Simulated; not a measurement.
AlB2-type AlB2, relaxed (plane waves) with several semilocal functionals. Each gives its own volume and its own bulk modulus:

| level | V0 (Å³/atom) | bulk modulus B0 (GPa) | ln V0 | ln B0 |
|---|---|---|---|---|
| LDA | 8.250 | 192.2 | 2.1102 | 5.2585 |
| r²SCAN | 8.454 | 187.2 | 2.1346 | 5.2322 |
| PBE | 8.591 | 177.9 | 2.1507 | 5.1812 |

Task: Fit a straight line to ln B0 against ln V0. What does it predict for PBEsol, whose volume is 8.469 Å³/atom?

Result: With x = ln V0 and y = ln B0: means 2.13183 and 5.22397; Σ(Δx Δy) = -0.001531, Σ(Δx²) = 0.0008316, so the slope is -1.84. At x = 2.1364 the line gives y = 5.22397 + (-1.84) × (2.1364 − 2.13183) = 5.2156, or 184.1 GPa. The run with PBEsol gives 184.5 GPa, +0.2 % from the line. The rows used scatter about it by up to 1.3 %, while the largest value lies 8 % above the smallest. For comparison, PBE's own equation of state has B′ = 4.0, the slope −d ln B/d ln V at a fixed functional; the two needn't agree, since functionals also differ at one volume.

Measured: 170 ± 1 GPa (measured, 300 K, no zero-point or thermal correction, Al-deficient sample, Al0.89B2; as tabulated in Loa et al. (2002), arXiv:cond-mat/0206051).

The program's density-functional and Hartree–Fock values are scalar-relativistic unless marked +SOC, with PAW data made under PBE.

The program is a first-principles code.
